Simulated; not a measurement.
# PBE against PBEsol: InP, Li interstitial

Base system: a 24-atom supercell of InP in the zinc blende structure (space group F-43m, No. 216; a = 5.9595 Å) at its relaxed geometry.

(Cell as relaxed with PBE.)

Levels (PAW): PBE (420 eV, no spin-orbit coupling); PBEsol (420 eV, without spin-orbit coupling).

Each level relaxes its own structure.

One thing is altered: a neutral Li interstitial (started 2.58 Å from the nearest host atom with PBE, 2.55 Å with PBEsol), atoms relaxed at fixed cell, starting from a slightly rattled geometry.

| quantity | PBE | PBEsol |
|---|---|---|
| final site of the added atom | 4 P at 2.55–2.56 Å and 6 In at 3.04–3.06 Å | 4 P at 2.52–2.54 Å and 6 In at 3.00–3.01 Å |
| total moment of the cell | 0.0 μB | 0.0 μB |
| pressure | 1.5 GPa | 1.5 GPa |
| largest displacement of a host atom from its site in the perfect cell | 0.08 Å | 0.07 Å |

Both leave Li at the same kind of site, with 4 P nearest and 6 In next; the distances are slightly shorter with PBEsol, whose relaxed cell is smaller. The two also agree on the total moment of the cell and pressure. Neither level is exact; PBEsol is the comparison here, not a measurement.

The cell is small, so the values are those of an ordered compound at a high defect concentration; dilute-limit values will differ. The mesh was chosen for an insulator and is coarse for the gapless case. The moments seeded at the start were not kept at either level.
